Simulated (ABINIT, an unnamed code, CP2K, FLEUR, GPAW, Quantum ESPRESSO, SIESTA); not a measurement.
# Code comparison for InCuS2 (I-42d, 8 atoms in the cell)

Self-consistent single point.

```
InCuS2
1.0
   -2.81182     2.81182     5.66711
    2.81182    -2.81182     5.66711
    2.81182     2.81182    -5.66711
In Cu S
2 2 4
Cartesian
  0.00000   0.00000   5.66711
  2.81182   0.00000   2.83356
  0.00000   2.81182   2.83356
  0.00000   0.00000   0.00000
  1.56787   1.40591   7.08389
  4.21772   1.24395  -1.41678
  1.24395   1.40591   1.41678
 -1.40591   1.56787   4.25034
```

All programs got the same cell, k-point mesh and kind of occupations (in the unnamed code's words: kpoints.mp_grid.grid = 4 4 4; scf.occupations.method = gaussian; scf.occupations.width = 0.136 eV); potentials, basis and cutoffs are each program's usual ones.

```csv
code,model,pressure (GPa),largest force (eV/Å),k-points,cutoff
Quantum ESPRESSO,"PBE, PSlibrary PAW (PBE) pseudopotentials",-2.09,0.036,13,50 Ry
GPAW,"PBE, GPAW PAW datasets PBE (gpaw-data 1.0.1)",-1.52,0.074,13,800 eV
FLEUR,"PBE, all-electron FLAPW (FLEUR), scalar-relativistic valence",–,0.012,13,Kmax 4 1/bohr
SIESTA,"GGA PBE, numerical atomic orbitals DZP, PseudoDojo PBE standard norm-conserving potentials (rewritten from UPF to PSML)",-1.82,0.052,44,grid 400 Ry
CP2K,"PBE, GPW, DZVP-MOLOPT-SR-GTH basis, GTH-PBE potentials (GTH_POTENTIALS)",-0.99,0.000,36,grid 600 Ry
ABINIT,"PBE, PAW (JTH v2.0 PBE PAW)",-1.83,0.009,13,60 Ry
unnamed code,"PBE, PAW files",-1.55,0.012,13,420 eV
```

A dash marks a value that a program does not give, or that is left out as unsure.

The spread over the programs that give each value: pressure within 1.10 GPa; largest force within 0.074 eV/Å.

The starting cell comes from a database of computed structures (which also holds hypothetical and non-ambient phases and stackings), without a prior relaxation at this level. Its lattice was rescaled by a random factor within 2.5 % of one. On the unnamed code's run: Spin polarisation is off. The run gives no clean gap (levels at the Fermi energy touch, overlap or are partly filled at this smearing), which alone does not show that the compound is a metal.

Why do the programs differ, and what cannot be compared?

Differences of this kind can come from the potentials, where these differ, and from what each basis and cutoff leave unconverged. The valence holds different numbers of electrons (Quantum ESPRESSO 72, GPAW 72, FLEUR 72, SIESTA 88, CP2K 72, ABINIT 88, the unnamed code 88). The zero of total energies and Fermi levels follows the potentials and each program's conventions, so they are not compared here. SIESTA and CP2K use small atom-centred bases, whose incompleteness enters pressures, forces and empty levels differently from a plane-wave cutoff. FLEUR treats all electrons, but the usual bases taken here (sphere radii, linearisation, local orbitals, empty states) were not tested for convergence, so the values are no reference for the others. The unnamed code's pressure is given at a fixed set of plane waves, as the other plane-wave codes print theirs; with its correction for the finite basis it is -1.50 GPa. The programs reduce the same mesh by symmetry to different extents, which changes the work and not the result. In the force vectors, GPAW (by 0.085) lies more than 0.08 eV/Å from the median of the plane-wave programs.

Keys are those of the unnamed code.
